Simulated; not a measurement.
Start from Pt in the fcc (Cu type) structure (space group Fm-3m, No. 225; a = 3.972 Å; relaxed with 0.1 eV smearing). Axes: x, y, z lie along the cube axes.

Calculations: PBE, PAW, 420 eV (scalar-relativistic without spin-orbit coupling), earlier PAW set.

For the base:

```
Item                            Result
-----------------------------  -------
Pressure                       0.0 GPa
Shortest interatomic distance  2.809 Å
```

Now apply this change: uniaxial strain ε_xx = −1.23 %, all other strain components held at zero, atoms relaxed at fixed cell.

Problem. Estimate the effect on the energy relative to the base.

Solution. The energy goes up by 2.3 meV/atom.

Problem. What does the calculation give for the pressure after the change?

Solution. The pressure (mean of the normal stresses, compression positive) goes from zero to 3.2 GPa.

Problem. How does this affect the shortest interatomic distance?

Solution. The shortest interatomic distance decreases by 0.0172 Å to 2.791 Å.

Stability against distortions was not tested. The final runs are not spin-polarised.
